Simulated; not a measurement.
Base system: NaI in the rock salt structure (space group Fm-3m, No. 225; a = 6.5281 Å). Axes: x, y, z lie along the cube axes.

Method: PBE, spin-orbit coupling left out.

Base values:

The shortest interatomic distance is 3.264 Å.

Modification: uniaxial strain ε_zz = +2.00 %, all other strain components held at zero, atoms relaxed at fixed cell.

Problem. Predict the new stress and shortest interatomic distance.

Solution. The stress (xx, yy, zz, yz, xz, xy; compression positive) amounts to (-0.14, -0.14, -0.51, 0.00, 0.00, 0.00) GPa; the shortest interatomic distance stays 3.264 Å.

Stability against distortions was not tested.
